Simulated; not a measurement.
Start of a relaxation of bcc Mo (0 0 1) on cuprite (0 0 1) (film strained to the substrate, started from cuts of the bulks and a machine-learned relaxation; slabs O8Cu14 and Mo12, which can lie off the formulas), prepared with a machine-learned potential:

```
CELL_PARAMETERS angstrom
      4.29865     0.00000     0.03611
      0.00000     4.29865     0.01692
      1.30397    -2.04227    26.23418
ATOMIC_POSITIONS crystal
  O  0.97019 0.05297 0.11341
  O  0.56050 0.45343 0.03279
  Cu 0.26640 0.26535 0.07668
  Cu 0.75583 0.75264 0.07661
  O  0.92917 0.13507 0.27486
  O  0.45429 0.60166 0.19407
  Cu 0.19227 0.37052 0.23499
  Cu 0.68958 0.86708 0.23514
  Cu 0.70971 0.33085 0.15251
  Cu 0.21566 0.81890 0.15228
  O  0.88402 0.21520 0.43727
  O  0.41069 0.68113 0.35572
  Cu 0.15080 0.45222 0.39767
  Cu 0.64527 0.94510 0.39714
  Cu 0.66864 0.40945 0.31482
  Cu 0.17169 0.90563 0.31469
  O  0.79369 0.22093 0.59011
  O  0.30794 0.70368 0.51626
  Cu 0.08477 0.51392 0.56940
  Cu 0.49619 0.92772 0.57052
  Cu 0.58785 0.47563 0.47231
  Cu 0.11621 0.94667 0.47208
  Mo 0.44306 0.07105 0.71579
  Mo 0.94080 0.56690 0.71566
  Mo 0.46595 0.54773 0.65517
  Mo 0.97834 0.03245 0.65083
  Mo 0.37958 0.12370 0.84326
  Mo 0.87853 0.62211 0.84330
  Mo 0.40685 0.59823 0.78110
  Mo 0.90828 0.09646 0.78019
  Mo 0.34724 0.19027 0.96995
  Mo 0.81199 0.65488 0.97055
  Mo 0.34936 0.65165 0.90860
  Mo 0.85523 0.14563 0.90790
```

These are PBE (plane waves to 420 eV, PAW) values and carry that method's errors. Spin–orbit coupling is left out; the runs are not spin-polarised. Its k-point mesh 7×7×1, Fermi–Dirac width 0.05 eV.

Held fixed: cell quantities a, b, gamma; free forces relaxed under 0.04 eV/Å.

Problem. What does it relax into, and how much energy is released?

Solution. The energy falls by 0.667 eV, and the end has space group P1.

```
CELL_PARAMETERS angstrom
      4.29821    -0.00010     0.07102
      0.00010     4.29867     0.00877
      1.51856    -2.09127    26.03872
ATOMIC_POSITIONS crystal
  O  0.99208 0.04308 0.10859
  O  0.56034 0.47030 0.02438
  Cu 0.28238 0.27847 0.07076
  Cu 0.75193 0.74938 0.07166
  O  0.92605 0.12864 0.27412
  O  0.46219 0.59021 0.19155
  Cu 0.19470 0.36118 0.23338
  Cu 0.69254 0.85906 0.23333
  Cu 0.72627 0.31753 0.14983
  Cu 0.22968 0.81404 0.14943
  O  0.85551 0.20529 0.43976
  O  0.39041 0.66932 0.35668
  Cu 0.12469 0.43956 0.39898
  Cu 0.62085 0.93589 0.39891
  Cu 0.65823 0.39952 0.31549
  Cu 0.15854 0.89919 0.31553
  O  0.76285 0.26210 0.60143
  O  0.30154 0.72661 0.52112
  Cu 0.05916 0.53247 0.57360
  Cu 0.48553 0.96170 0.57606
  Cu 0.57476 0.47327 0.47871
  Cu 0.08757 0.96046 0.47868
  Mo 0.45405 0.06137 0.71717
  Mo 0.95341 0.56099 0.71743
  Mo 0.48306 0.53299 0.65627
  Mo 0.98247 0.03306 0.65632
  Mo 0.39772 0.12016 0.84135
  Mo 0.89731 0.61998 0.84135
  Mo 0.42417 0.59208 0.78055
  Mo 0.92561 0.09066 0.78054
  Mo 0.34389 0.18603 0.96445
  Mo 0.82989 0.67145 0.96582
  Mo 0.36863 0.65048 0.90508
  Mo 0.86858 0.15032 0.90532
```
